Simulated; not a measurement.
**Effect of biaxial strain −1.25 %, plane normal [111], relaxed out of plane on Pd**

Start from Pd in the fcc (Cu type) structure (space group Fm-3m, No. 225; a = 3.945 Å; relaxed with 0.1 eV smearing). Axes: x, y, z lie along the cube axes.

One thing is altered: biaxial strain −1.25 %, plane normal [111], relaxed out of plane (Cartesian); in-plane vectors clamped, the third vector and the atoms free.

Method: plane-wave PAW DFT at the PBE level (unnamed code 420 eV), no spin-orbit coupling. k-mesh 29×29×29 (Γ-centred); smearing 0.1 eV (Fermi–Dirac).

- Space group = R-3m (No. 166) (base Fm-3m (No. 225))
- Shortest interatomic distance = 2.755 Å (base 2.790 Å)
- Energy relative to the base (free energy F) = +4.4 meV/atom
- Pressure (mean of the normal stresses, compression positive) = 2.5 GPa (base 0.0 GPa)
- Band gap = zero (base zero)
- Out-of-plane strain = +1.14 %
- Ratio −ε⊥/ε∥ = 0.91
- Mean in-plane stress (compression positive) = +3.7 GPa

Cost of the whole job for the changed cell (relaxation, final SCF and bands): roughly 2.3 core-minutes.

Stability against distortions was not tested. All final runs are without spin polarisation.
